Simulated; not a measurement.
**Mg2Sn under a change: tensor shear ε_xy = +0.29 %**

Take Mg$_{2}$Sn (space group Fm-3m, No. 225; a = 6.6638 Å; relaxed with 0.1 eV smearing) as the base. Axes: x, y, z lie along the cube axes.

Perturbation: tensor shear ε_xy = +0.29 % (engineering shear γ = 0.0058); the atoms relax in the strained cell.

Calculations: Kohn–Sham DFT with the LDA functional, run with PAW and 420 eV plane waves, without spin-orbit coupling. Settings: 15×15×15 k-points, 0.1 eV Fermi–Dirac smearing.

The space group goes from Fm-3m (No. 225) to Immm (No. 71) and the shortest interatomic distance decreases by 0.0033 Å, from 2.886 Å to 2.882 Å. The energy stays essentially unchanged and the pressure (mean of the normal stresses, compression positive) remains 0.0 GPa. The band gap stays zero and the stress (xx, yy, zz, yz, xz, xy; compression positive) amounts to (0.0, 0.0, 0.0, 0.0, 0.0, -0.2) GPa.

Final structure:

```
Mg2Sn
1.0
    0.00966     3.33192     3.33192
    3.33192     0.00966     3.33192
    3.34158     3.34158     0.00000
Mg Sn
2 1
Direct
  0.24940   0.24940   0.25060
  0.75060   0.75060   0.74940
  0.00000   0.00000   0.00000
```

Stability against distortions was not tested.
